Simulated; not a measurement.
A relaxation of the atoms of the (001) slab of TiPt3 (cut from a parent of space group no. 221; 8 atoms in the cell) with the program.

Method of the run: PBE, PAW files (plane waves).

The change in words: atoms moved at random; relax: default → atoms; relax.f_tol: default → 0.1 eV/Å. Reference geometry:
```xyz
8
Lattice="3.9245 0.0000 0.0000 0.0000 3.9245 0.0000 0.0000 0.0000 21.8868" Properties=species:S:1:pos:R:3 pbc="T T T"
Ti     0.0025     0.0310     9.9645
Ti    -0.0290    -0.0134    13.8751
Pt     1.9330     1.9436     9.9801
Pt    -0.0076     1.9177     8.0178
Pt     1.9995     0.0167     7.9786
Pt     1.9780     1.9644    13.8726
Pt     0.0243     1.9719    11.9513
Pt     1.9483     0.0172    11.9074
```

Reference input (self-consistent single point, DFT, PBE, plane waves, PAW files): basis.ecutwfc = 30.9 Ry; kpoints.mp_grid.grid = 7 7 1; hamiltonian.xc = pbe; hamiltonian.pseudopotentials = {kind: paw} (the program's default PAW files); scf.occupations.method = methfessel_paxton; scf.occupations.width = 0.0073 Ry. This run's input differs from it in these lines:

Input:
```diff
@@ -6,10 +6,10 @@
   atoms:
-    - { symbol: Ti, position_ang: [0.00250385, 0.03100771, 9.96449098] }
-    - { symbol: Ti, position_ang: [-0.02895911, -0.01341404, 13.87507120] }
-    - { symbol: Pt, position_ang: [1.93301155, 1.94359601, 9.98009627] }
-    - { symbol: Pt, position_ang: [-0.00759789, 1.91768234, 8.01779144] }
-    - { symbol: Pt, position_ang: [1.99954411, 0.01673420, 7.97863596] }
-    - { symbol: Pt, position_ang: [1.97802591, 1.96437247, 13.87259799] }
-    - { symbol: Pt, position_ang: [0.02427714, 1.97185263, 11.95128714] }
-    - { symbol: Pt, position_ang: [1.94825443, 0.01722869, 11.90742599] }
+    - { symbol: Ti, position_ang: [0.00709947, 0.02508560, 9.96199589] }
+    - { symbol: Ti, position_ang: [-0.01226808, -0.05766312, 13.89719875] }
+    - { symbol: Pt, position_ang: [1.93179102, 1.94451828, 10.01069402] }
+    - { symbol: Pt, position_ang: [-0.02316650, 1.91770196, 8.02389786] }
+    - { symbol: Pt, position_ang: [2.00337445, 0.00777842, 7.94965784] }
+    - { symbol: Pt, position_ang: [1.94715948, 1.97566335, 13.87815724] }
+    - { symbol: Pt, position_ang: [0.02999126, 1.99523890, 11.90324561] }
+    - { symbol: Pt, position_ang: [1.96507889, 0.04073662, 11.92257166] }
 basis:
@@ -23,2 +23,4 @@
   occupations: { method: methfessel_paxton, width: 0.0073 Ry }
+relax:
+  f_tol: 0.1
 output:
```

Log, with long lists cut:

```
   [... SCF lines of the steps left out ...]
relax step   1: F+E_penalty+E_count = -80149.92973306 eV  Δ(F+E_penalty+E_count) = +0.000e0 eV  max|allowed force component| = 1.628e0 eV/Å  Δτ_max = 0.0000 Å  (10 SCF iters, dr2 threshold 1.00e-4 eV, accepted)
relax step   2: F+E_penalty+E_count = -80150.12767743 eV  Δ(F+E_penalty+E_count) = -1.979e-1 eV  max|allowed force component| = 1.735e0 eV/Å  Δτ_max = 0.1974 Å  (7 SCF iters, dr2 threshold 1.00e-4 eV, accepted)
relax step   3: F+E_penalty+E_count = -80150.27408314 eV  Δ(F+E_penalty+E_count) = -1.464e-1 eV  max|allowed force component| = 4.949e-1 eV/Å  Δτ_max = 0.1215 Å  (7 SCF iters, dr2 threshold 1.00e-4 eV, accepted)
relax step   4: F+E_penalty+E_count = -80150.29399962 eV  Δ(F+E_penalty+E_count) = -1.992e-2 eV  max|allowed force component| = 2.044e-1 eV/Å  Δτ_max = 0.0694 Å  (7 SCF iters, dr2 threshold 1.99e-5 eV, accepted)
relax step   5: F+E_penalty+E_count = -80150.30282637 eV  Δ(F+E_penalty+E_count) = -8.827e-3 eV  max|allowed force component| = 3.544e-2 eV/Å  Δτ_max = 0.0251 Å  (9 SCF iters, accepted)
Stability not checked (fill_not_monotonic)
Free energy (F): -80150.302826 eV
Internal energy: -80150.307638 eV  (E = F + TS)
E sigma→0 (E₀):  -80150.304029 eV
Entropy (-TS):   0.004812 eV (0.601 meV/atom)
Fermi energy:    4.504362 eV
--- Forces (eV/Å), atoms counted from 1 ---
  atom   1  Ti    -0.00309193     0.00002627    -0.03544393
  atom   2  Ti     0.00072733     0.00143305    -0.00456710
  atom   3  Pt     0.00045923     0.00029509     0.00487494
  atom   4  Pt     0.00113736     0.00096891     0.00337710
  atom   5  Pt    -0.00175574     0.00019448     0.00372188
  atom   6  Pt    -0.00005226    -0.00247193     0.01215787
   [... lines left out ...]
    - { symbol: Pt, position: [0.5001847390867756, -9.231160997377863e-5, 0.3679743867941285] }
    - { symbol: Pt, position: [0.4998854794259961, 0.5002889760899188, 0.6362508215043855] }
    - { symbol: Pt, position: [-0.00011570137257487175, 0.5000419572421484, 0.5470598279372898] }
    - { symbol: Pt, position: [0.49984370833075364, 8.759312048848037e-5, 0.5470714931149354] }
```

The run converged. 

Summary of the result:
- Free energy E − TS (on the zero of these files): -80150.3028 eV
- Fermi level (on the code's own zero): 4.50 eV
- Pressure averaged over the cell with its vacuum: -0.85 GPa
- Largest force (vector length): 0.036 eV/Å
- Relaxation steps: 5

The starting cell comes from a database of computed structures (which also holds hypothetical and non-ambient phases and stackings), without a prior relaxation at this level. The slab is cut from that crystal, and its faces start unrelaxed. Its atoms were displaced at random. For this run, on top of that: atoms moved at random. Spin polarisation is off. The two faces of this cut differ, and no dipole correction was used.

Cost on one core of a shared machine: roughly 4 min.
